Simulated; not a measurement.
## Element substitutions in ScCl3

Base system: ScCl$_{3}$ (space group R-3, No. 148; layered, stacked along the Cartesian z axis).

ScCl3 has the trigonal space group R-3, hexagonal axes (No. 148), Pearson symbol hR8. Cell: a = b = 6.3496 Å, c = 17.5815 Å, α = β = 90.00°, γ = 120.00°. Sc on 6c has 6 Cl at 2.487 Å (octahedral). Cl on 18f is coordinated by 2 Sc at 2.487 Å (bent). (Neighbours: up to the widest gap in distance over summed covalent radii, below 1.35, at either atom; cation-cation and far metal-metal contacts left out.)
(The calculation used a cell of 8 atoms; values per cell refer to that cell.)

Each row replaces one element on all its sites; cell and atoms are relaxed.

Level of theory: r2SCAN+rVV10 (PAW; 500 eV plane waves; no spin-orbit coupling), earlier PAW set.

Only one of these keeps a band gap. Which?
A. Cl → S
B. Cl → F
C. Sc → Be

B, Cl → F. Computed: Sc → Be: zero; Cl → F: 7.23 eV; Cl → S: zero

The magnetic state is the one reached from the starting moments; the real material's order can differ, and small cells can't hold many antiferromagnetic ones. Whether these cells are dynamically stable was not tested. As relaxed here, ScF3 and ScS3 are hypothetical phases, not in the database extracts checked. Spin-polarised in the final run: BeCl3; the other runs are not. ScS3 (to R-3c) changed shape or symmetry markedly on relaxing and may have left the parent's structure type. ScS3 has a high density of states at the Fermi level and may be magnetic at this level.
